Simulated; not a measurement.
# A computed series for NaF: point defects

Start from a 16-atom supercell of NaF in the rock salt structure (space group Fm-3m, No. 225; a = 4.595 Å) at its relaxed geometry.

One neutral defect a cell, atoms relaxed at fixed cell. The Na put on a F site didn't stay there: it moved far off along a body diagonal, towards an interstitial position. The displacements below are those of the host atoms alone.

Level of theory: plane-wave PAW DFT at the r2SCAN level (unnamed code 500 eV), no spin-orbit coupling.

```json
[
 {"change": "perfect supercell", "pressure": "0.0 GPa", "largest displacement of a host atom from its site in the perfect cell": "–"},
 {"change": "K on a Na site, symmetric start", "pressure": "4.3 GPa", "largest displacement of a host atom from its site in the perfect cell": "0.12 Å"},
 {"change": "Na on a F site (antisite)", "pressure": "9.2 GPa", "largest displacement of a host atom from its site in the perfect cell": "0.34 Å"},
 {"change": "F vacancy", "pressure": "1.7 GPa", "largest displacement of a host atom from its site in the perfect cell": "0.03 Å"},
 {"change": "F on a Na site (antisite)", "pressure": "1.3 GPa", "largest displacement of a host atom from its site in the perfect cell": "0.24 Å"},
 {"change": "Na interstitial (started 1.80 Å from the nearest host atom)", "pressure": "10.9 GPa", "largest displacement of a host atom from its site in the perfect cell": "0.27 Å"}
]
```

In so small a cell the defect repeats every few ångströms: this is an ordered compound, not a dilute defect. A case with no gap was solved on a k-mesh chosen for an insulator, which is coarse for it. Defects with a symmetric start kept the site's symmetry and may sit on a saddle; the others started slightly shaken. Starting moments died away, wholly or in part, for Na on a F site (antisite) and Na interstitial (started 1.80 Å from the nearest host atom); another magnetic solution may exist.
